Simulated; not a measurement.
The structure below was relaxed with Kohn–Sham DFT with the r2SCAN functional, run with PAW and 500 eV plane waves, without spin-orbit coupling.

Space group R3m, hexagonal axes (No. 160); a = 3.135 Å, b = 3.135 Å, c = 30.732 Å, α = 90.00°, β = 90.00°, γ = 120.00°

```
atom  site  symmetry       x       y       z
----  ----  --------  ------  ------  ------
N       3a        3m  0.0000  0.0000  0.0624
N       3a        3m  0.0000  0.0000  0.8146
N       3a        3m  0.0000  0.0000  0.5625
N       3a        3m  0.0000  0.0000  0.3104
Ga      3a        3m  0.0000  0.0000  0.9991
Ga      3a        3m  0.0000  0.0000  0.7509
Al      3a        3m  0.0000  0.0000  0.5009
Al      3a        3m  0.0000  0.0000  0.2491
```

Question: Write out a cell with all atoms.

Answer: 
```xyz
24
Lattice="3.1353 0.0000 0.0000 -1.5676 2.7152 0.0000 0.0000 0.0000 30.7318" Properties=species:S:1:pos:R:3 pbc="T T T"
N      0.0000     0.0000     1.9178
N      1.5676     0.9051     4.5474
N      0.0000     1.8102     7.0431
N      0.0000     0.0000     9.5393
Ga     1.5676     0.9051    10.2177
Ga     1.5676     0.9051     2.5889
Al     0.0000     1.8102     5.1484
Al     0.0000     0.0000     7.6560
N      1.5676     0.9051    12.1617
N      0.0000     1.8102    14.7913
N      0.0000     0.0000    17.2871
N      1.5676     0.9051    19.7832
Ga     0.0000     1.8102    20.4616
Ga     0.0000     1.8102    12.8328
Al     0.0000     0.0000    15.3923
Al     1.5676     0.9051    17.8999
N      0.0000     1.8102    22.4057
N      0.0000     0.0000    25.0352
N      1.5676     0.9051    27.5310
N      0.0000     1.8102    30.0271
Ga     0.0000     0.0000    30.7056
Ga     0.0000     0.0000    23.0767
Al     1.5676     0.9051    25.6362
Al     0.0000     1.8102    28.1438
```
This is the conventional cell.

These are small ordered cells, not random alloys; other orderings at the same x differ. No phonon test of stability was made. The cell was made from zinc-blende GaN (F-43m, not the stable wurtzite phase) by this change: x(Al) = 0.5, 8 atoms, R3m.
